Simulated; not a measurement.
# Ag2O: response to strain

Take Ag$_{2}$O (space group Pn-3m, No. 224; a = 4.707 Å) as the base. Axes: x, y, z lie along the cube axes.

Strains are applied to the cell and any free atomic positions relax; under biaxial strain the out-of-plane vector relaxes too.

Computed with plane-wave PAW DFT at the PBEsol level (unnamed code 420 eV), scalar-relativistic without spin-orbit coupling.

Notes on the quantities. energy relative to the base: free energy F; pressure: mean of the normal stresses, compression positive.

```json
[
 {"change": "base", "energy relative to the base": "0 meV/atom", "pressure": "0.0 GPa", "shortest interatomic distance": "2.038 Å"},
 {"change": "biaxial strain +0.50 %, plane normal [111], relaxed out of plane", "energy relative to the base": "0.0 meV/atom", "pressure": "0.0 GPa", "shortest interatomic distance": "2.037 Å"},
 {"change": "biaxial strain +1.00 %, plane normal [111], relaxed out of plane", "energy relative to the base": "-0.1 meV/atom", "pressure": "0.1 GPa", "shortest interatomic distance": "2.036 Å"},
 {"change": "biaxial strain +1.50 %, plane normal [111], relaxed out of plane", "energy relative to the base": "-0.3 meV/atom", "pressure": "0.1 GPa", "shortest interatomic distance": "___"},
 {"change": "biaxial strain +2.00 %, plane normal [111], relaxed out of plane", "energy relative to the base": "-0.4 meV/atom", "pressure": "0.1 GPa", "shortest interatomic distance": "2.034 Å"},
 {"change": "biaxial strain +2.50 %, plane normal [111], relaxed out of plane", "energy relative to the base": "-0.5 meV/atom", "pressure": "0.1 GPa", "shortest interatomic distance": "2.034 Å"}
]
```

**Question.** Complete the table.

**Answer.** 
- biaxial strain +1.50 %, plane normal [111], relaxed out of plane, shortest interatomic distance: 2.035 Å

The energy falls under this strain, so at this level the cubic base is not a minimum but is held by its symmetry. No phonon test of stability was made. PBEsol closes the gap of the base, though real Ag$_{2}$O is a semiconductor. The final runs are not spin-polarised.
